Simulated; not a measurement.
Start from Cu3Au in the Cu3Au type structure (space group Pm-3m, No. 221; relaxed with 0.1 eV smearing).

```
CELL_PARAMETERS angstrom
      3.73461     0.00000     0.00000
      0.00000     3.73461     0.00000
      0.00000     0.00000     3.73461
ATOMIC_POSITIONS crystal
  Cu 0.00000 0.50000 0.50000
  Cu 0.50000 0.50000 0.00000
  Cu 0.50000 0.00000 0.50000
  Au 0.00000 0.00000 0.00000
```

Cartesian axes are those of the cell as printed.

Calculations: r2SCAN (PAW, no spin-orbit coupling).

For the base:

```
Quantity            Value
---------------  --------
Volume per atom  13.02 Å³
```

Perturbation: biaxial strain +1.60 %, plane normal [001], relaxed out of plane (Cartesian); in-plane vectors clamped, the third vector and the atoms free.

Q: What happens to the volume per atom and in-plane stress?

A: The volume per atom goes up by 0.12 Å³, from 13.02 Å³ to 13.14 Å³; the mean in-plane stress (compression positive) amounts to -2.0 GPa.

Whether these cells are dynamically stable was not tested. All final runs are without spin polarisation.
